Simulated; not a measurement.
Step 4 of the relaxation of S interstitial in bcc W, charge 0: positions (Å) and forces (eV/Å). Level of theory: PBE, PAW (plane waves to 420 eV). 4×4×4 shifted k-points, no spin polarisation. The relaxation began from host sites. No random moves were made, so the site's symmetry is held. Other starts of this defect can end lower.

```
55
Lattice="9.5529 0.0000 0.0000 0.0000 9.5529 0.0000 0.0000 0.0000 9.5529" Properties=species:S:1:pos:R:3:forces:R:3 pbc="T T T"
W      0.0000    -0.1572    -0.3879    0.0000    0.4437    0.5635
W      1.9800     1.7493     1.5921   -0.5635   -0.4437    0.0000
W      0.0000    -0.1572     3.5722    0.0000    0.4437   -0.5635
W      1.6292     1.6074     4.7940    0.0535    0.0912    0.1746
W      0.0000     0.0063     6.3686    0.0000   -0.1515    0.0000
W      1.6292     1.6074     7.9432    0.0535    0.0912   -0.1746
W      0.0000     3.1570    -0.0175    0.0000    0.0692    0.3012
W      1.5903     4.7904     1.5921   -0.0314    0.0734    0.0000
W      0.0000     3.1570     3.2018    0.0000    0.0692   -0.3012
W      1.5867     4.7642     4.7748   -0.0754    0.0177    0.0008
W      0.0000     3.1793     6.3686    0.0000   -0.0003    0.0000
W      1.5867     4.7642     7.9624   -0.0754    0.0177   -0.0008
W      0.0000     6.3546     0.0019    0.0000   -0.0734    0.0314
W      1.6097     7.9881     1.5921   -0.3012   -0.0692    0.0000
W      0.0000     6.3546     3.1824    0.0000   -0.0734   -0.0314
W      1.6466     7.8897     4.8245    0.0379    0.0084    0.1280
W      0.0000     6.3379     6.3686    0.0000   -0.0494    0.0000
W      1.6466     7.8897     7.9127    0.0379    0.0084   -0.1280
W      3.2018    -0.0152    -0.0371    0.1746   -0.0912   -0.0535
W      4.7764     1.5859     1.5921    0.0000    0.1515    0.0000
W      3.2018    -0.0152     3.2213    0.1746   -0.0912    0.0535
W      4.7764     1.5967     4.7883    0.0000    0.0447    0.0114
W      3.1961    -0.0045     6.3686    0.0114   -0.0447    0.0000
W      4.7764     1.5967     7.9489    0.0000    0.0447   -0.0114
W      3.2323     3.2553    -0.0544    0.1280   -0.0084   -0.0379
W      4.7764     4.8071     1.5921    0.0000    0.0494    0.0000
W      3.2323     3.2553     3.2387    0.1280   -0.0084    0.0379
W      4.7764     4.7977     4.7911    0.0000    0.0996    0.0848
W      3.1869     3.1942     6.3686    0.0274   -0.0540    0.0000
W      4.7764     4.7977     7.9460    0.0000    0.0996   -0.0848
W      3.1826     6.3808     0.0055    0.0008   -0.0177    0.0754
W      4.7764     7.9657     1.5921    0.0000    0.0003    0.0000
W      3.1826     6.3808     3.1788    0.0008   -0.0177   -0.0754
W      4.7764     7.9508     4.7790    0.0000    0.0540    0.0274
W      3.1990     6.3473     6.3686    0.0848   -0.0996    0.0000
W      4.7764     7.9508     7.9582    0.0000    0.0540   -0.0274
W      6.3510    -0.0152    -0.0371   -0.1746   -0.0912   -0.0535
W      7.5728     1.7493     1.5921    0.5635   -0.4437    0.0000
W      6.3510    -0.0152     3.2213   -0.1746   -0.0912    0.0535
W      7.9237     1.6074     4.7940   -0.0535    0.0912    0.1746
W      6.3567    -0.0045     6.3686   -0.0114   -0.0447    0.0000
W      7.9237     1.6074     7.9432   -0.0535    0.0912   -0.1746
W      6.3206     3.2553    -0.0544   -0.1280   -0.0084   -0.0379
W      7.9626     4.7904     1.5921    0.0314    0.0734    0.0000
W      6.3206     3.2553     3.2387   -0.1280   -0.0084    0.0379
W      7.9662     4.7642     4.7748    0.0754    0.0177    0.0008
W      6.3660     3.1942     6.3686   -0.0274   -0.0540    0.0000
W      7.9662     4.7642     7.9624    0.0754    0.0177   -0.0008
W      6.3703     6.3808     0.0055   -0.0008   -0.0177    0.0754
W      7.9432     7.9881     1.5921    0.3012   -0.0692    0.0000
W      6.3703     6.3808     3.1788   -0.0008   -0.0177   -0.0754
W      7.9063     7.8897     4.8245   -0.0379    0.0084    0.1280
W      6.3539     6.3473     6.3686   -0.0848   -0.0996    0.0000
W      7.9063     7.8897     7.9127   -0.0379    0.0084   -0.1280
S      0.0000     0.7961     1.5921    0.0000    0.0000    0.0000
```

The cell's energy here lies 0.064 eV above the relaxed end, reached after 6 steps.
